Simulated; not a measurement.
Consider Rb$_{2}$LiTlBr$_{6}$ (space group Fm-3m, No. 225; a = 10.814 Å; a cell from a computed database, its experimental status unchecked).

Calculations: PBEsol, without spin-orbit coupling, earlier PAW set.

Base values:

The electron mass is 0.22 mₑ (at Γ), the band gap comes out as 0.57 eV and the gap character is direct at Γ.

Now apply this change: the cell is scaled by 0.9876 in all directions, atoms relaxed at fixed cell.

### Question
What does the calculation give for the electron mass after the change?

### Answer
The electron mass remains 0.22 mₑ (at Γ).

### Question
What happens to the largest internal atomic displacement?

### Answer
The largest internal atomic displacement comes out as 0.015 Å.

### Question
What happens to the band gap?

### Answer
The band gap rises by 0.01 eV, from 0.57 eV to 0.58 eV.

### Question
What does the calculation give for the gap character after the change?

### Answer
The gap character is still direct at Γ.

Spin-orbit coupling, missing from the scalar runs, can matter with Tl. The cells carry an imposed strain or load. Effective masses come from finite differences of ±0.01 Å⁻¹. No phonon test of stability was made.
